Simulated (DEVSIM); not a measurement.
System: Al/ZrO2/p-GaSb capacitor, at 300 K.

| layer (left to right) | material | thickness (nm) | Na (cm⁻³) |
|---|---|---|---|
| 1 | ZrO2 | 25.0 | - |
| 2 | GaSb | 14000 | 1.8e15 |

Metal gate on the left, work function 4.1 eV. Fixed charge at the semiconductor interface 0 cm⁻² (in units of +e); no interface traps.

This is a model device: material constants are rounded textbook-type values typed into the input, and sizes, dopings and lifetimes were drawn at random. Values at 300 K.

```
parameter      ZrO2    GaSb
-------------  ----  ------
gap (eV)        5.7   0.726
affinity (eV)   2.6    4.06
permittivity     25    15.7
Nc (cm⁻³)         -  2.1e17
Nv (cm⁻³)         -  1.8e19
```

Model (solved in DEVSIM): 1D Poisson equation in equilibrium, Boltzmann statistics, complete ionisation; no quantum confinement or tunnelling. Metal contacts follow the ideal Schottky-Mott rule: no Fermi-level pinning, no interface dipoles.

The substrate doping was swept, all else fixed.

```
substrate doping (cm^-3)  flat-band voltage (V)  threshold voltage (band bending 2φF) (V)  minimum of the low-frequency capacitance (μF/cm²)
------------------------  ---------------------  ----------------------------------------  -------------------------------------------------
9e13                                      -0.37                                     -0.16                                            0.00977
1.8e14                                    -0.39                                     -0.14                                             0.0120
3.6e14                                    -0.41                                     -0.12                                             0.0155
9e14                                      -0.43                                     -0.09                                             0.0217
1.8e15                                    -0.45                                         …                                                  …
3.6e15                                    -0.47                                     -0.04                                             0.0374
```

**Question.** Complete the blanks.

**Answer.** 
- 1.8e15, threshold voltage (band bending 2φF) (V): -0.06
- 1.8e15, minimum of the low-frequency capacitance (μF/cm²): 0.0281
